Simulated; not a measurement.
## (CdO)7/(HfC)3 rock salt (110) superlattice on CdO

A (110) superlattice of 7 layers of CdO and 3 of HfC (both in the rock salt type), in-plane lattice that of CdO; the cell holds Cd7O7Hf3C3.

Level of theory: PBE (plane waves to 420 eV, PAW). Scalar-relativistic, without spin–orbit coupling. Its k-point mesh 11×8×3, Fermi–Dirac width 0.05 eV.

```
Item                                                                                   Result
----------------------------------------------------------------------  ---------------------
period                                                                                16.86 Å
in-plane lattice vector                                                               3.371 Å
strain of bulk HfC held on this lattice, in plane and along the normal  +2.50 %, then -1.13 %
```

```yaml
crystal:
  lattice:
    - [3.37113, 0.00000, 0.00000]
    - [0.00000, 4.76818, 0.00000]
    - [0.00000, 0.00000, 16.86360]
  atoms:
    - { symbol: Cd, position: [0.00000, 0.00000, 0.99771] }
    - { symbol: O, position: [0.00000, 0.50000, 0.98639] }
    - { symbol: Cd, position: [0.50000, 0.50000, 0.10648] }
    - { symbol: O, position: [0.50000, 0.00000, 0.10213] }
    - { symbol: Cd, position: [0.00000, 0.00000, 0.20359] }
    - { symbol: O, position: [0.00000, 0.50000, 0.20166] }
    - { symbol: Cd, position: [0.50000, 0.50000, 0.30422] }
    - { symbol: O, position: [0.50000, 0.00000, 0.30422] }
    - { symbol: Cd, position: [0.00000, 0.00000, 0.40485] }
    - { symbol: O, position: [0.00000, 0.50000, 0.40678] }
    - { symbol: Cd, position: [0.50000, 0.50000, 0.50196] }
    - { symbol: O, position: [0.50000, 0.00000, 0.50631] }
    - { symbol: Cd, position: [0.00000, 0.00000, 0.61073] }
    - { symbol: O, position: [0.00000, 0.50000, 0.62205] }
    - { symbol: Hf, position: [0.50000, 0.50000, 0.70703] }
    - { symbol: C, position: [0.50000, 0.00000, 0.71212] }
    - { symbol: Hf, position: [0.00000, 0.00000, 0.80422] }
    - { symbol: C, position: [0.00000, 0.50000, 0.80422] }
    - { symbol: Hf, position: [0.50000, 0.50000, 0.90140] }
    - { symbol: C, position: [0.50000, 0.00000, 0.89632] }
```
